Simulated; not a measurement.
MoSe2, carrier doping

Base system: MoSe$_{2}$ (space group P6_3/mmc, No. 194; layered, stacked along the Cartesian z axis).

```cif
data_Mo2Se4
_chemical_formula_sum 'Mo2 Se4'
_space_group_name_H-M_alt 'P 1'
_space_group_IT_number 1
_cell_length_a 3.30541
_cell_length_b 3.30541
_cell_length_c 13.09573
_cell_angle_alpha 90.000
_cell_angle_beta 90.000
_cell_angle_gamma 120.000
loop_
_space_group_symop_operation_xyz
  'x, y, z'
loop_
_atom_site_label
_atom_site_type_symbol
_atom_site_fract_x
_atom_site_fract_y
_atom_site_fract_z
_atom_site_occupancy
Mo1 Mo 0.33333 0.66667 0.25000 1
Mo2 Mo 0.66667 0.33333 0.75000 1
Se1 Se 0.33333 0.66667 0.62344 1
Se2 Se 0.66667 0.33333 0.12344 1
Se3 Se 0.66667 0.33333 0.37656 1
Se4 Se 0.33333 0.66667 0.87656 1
```

Carriers are added at fixed cell with a uniform background; the Fermi–Dirac width is that of 300 K.

Computed with DFT with r2SCAN+rVV10, PAW potentials and a 500 eV plane-wave cutoff, no spin-orbit coupling.

Notes on the quantities. Fermi level from band edge: Fermi level relative to the doped band's edge (positive inside the band; to 0.05 eV).

| change | gap between the host's bands | Fermi level from band edge |
|---|---|---|
| undoped | 0.99 eV | – |
| electrons 2.0×10^21 cm⁻³ | 0.97 eV | +0.25 eV |
| electrons 3.0×10^21 cm⁻³ | 0.96 eV | +0.30 eV |
| electrons 5.0×10^21 cm⁻³ | 0.95 eV | +0.40 eV |
| holes 2.0×10^21 cm⁻³ | ___ | ___ |
| holes 3.0×10^21 cm⁻³ | 1.01 eV | +0.55 eV |
| holes 5.0×10^21 cm⁻³ | 1.01 eV | +0.65 eV |

**Question.** Some entries are withheld; estimate them.

**Answer.** 
- holes 2.0×10^21 cm⁻³, gap between the host's bands: 1.00 eV
- holes 2.0×10^21 cm⁻³, Fermi level from band edge: +0.45 eV

Carriers are added with a uniform compensating background; total energy and stress of such cells depend on the potential's zero and are not compared; many-body gap narrowing is missing at this level. Stability against distortions was not tested.
